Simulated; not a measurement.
Data:

End structure of the (102) surface of TiAl3 in its 1x1 cell (cut with top plane 3 Al + Ti, bottom plane 3 Al + Ti), outermost plane spacing 1.43 Å in the ideal cut:

```
CELL_PARAMETERS angstrom
      3.84619     0.00000     0.00000
      0.00000    11.55278     0.00000
      0.00000     0.00000    26.50000
ATOMIC_POSITIONS crystal
  Al 0.50000 0.64352 0.31250
  Al 0.50000 0.91885 0.31417
  Al 0.50000 0.15423 0.30681
  Ti 0.50000 0.39131 0.31307
  Al 0.00000 0.03157 0.36644
  Al 0.00000 0.27569 0.36113
  Al 0.00000 0.52920 0.36257
  Ti 0.00000 0.78029 0.36486
  Al 0.50000 0.41855 0.41827
  Al 0.50000 0.66764 0.41834
  Al 0.50000 0.91655 0.41982
  Ti 0.50000 0.16766 0.41839
  Al 0.00000 0.80590 0.47291
  Al 0.00000 0.05719 0.47358
  Al 0.00000 0.30716 0.47226
  Ti 0.00000 0.55678 0.47278
  Al 0.50000 0.19530 0.52774
  Al 0.50000 0.44527 0.52642
  Al 0.50000 0.69656 0.52709
  Ti 0.50000 0.94568 0.52722
  Al 0.00000 0.58591 0.58018
  Al 0.00000 0.83482 0.58166
  Al 0.00000 0.08391 0.58173
  Ti 0.00000 0.33480 0.58161
  Al 0.50000 0.97326 0.63743
  Al 0.50000 0.22677 0.63887
  Al 0.50000 0.47089 0.63356
  Ti 0.50000 0.72217 0.63514
  Al 0.00000 0.34823 0.69319
  Al 0.00000 0.58360 0.68583
  Al 0.00000 0.85894 0.68750
  Ti 0.00000 0.11115 0.68693
```

Slab: 32 atoms, Al24Ti8, 10.0 Å thick at the start (thin: gaps and levels are the slab's own); k 10x4x1, smearing 0.1 eV, dipole-corrected; all atoms relaxed; start symmetry kept, larger cells not searched; no spin, no spin-orbit, no U.

**Question.** Give the work function of the top face at the level PBE run with an electronic-structure code.

**Answer.** 3.96 eV

**Question.** Predict the surface energy (mean of both faces) from PBE.

**Answer.** 120 meV/Å^2
